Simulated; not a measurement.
Band offset of AlAs/GaAs (111) on AlAs by the potential line-up, from a (111) superlattice of 6 double layers of AlAs and 12 of GaAs (both in the zinc blende type), in-plane lattice that of AlAs; the cell holds Al6As18Ga12. Offsets are the edge of GaAs less that of AlAs.

Methods: PBE (plane waves to 420 eV, PAW); HSE06 (plane waves to 420 eV, PAW). Geometries and values that name no level are of the first. No spin–orbit coupling; PBE gaps are too small against experiment. Its k-point mesh 9×9×1, Fermi–Dirac width 0.01 eV. HSE06 ran on meshes of its own (6×6×2); its edges and gaps are taken over the mesh and over extra points off it, mostly where PBE has its edges.

| quantity (eV) | AlAs | GaAs |
|---|---|---|
| valence edge over the bulk's mean potential (HSE06) | 0.608 | 1.228 |
| conduction edge over the same (HSE06) | 2.741 | 2.264 |

In the superlattice the mean electrostatic potential energy in GaAs lies -0.103 eV against that in AlAs (PBE).

Work out the offsets and the type of alignment.

Valence: 1.228 − (0.608) + (-0.103) = +0.517 eV. Conduction: 2.264 − (2.741) + (-0.103) = -0.580 eV. The junction is type I (straddling).
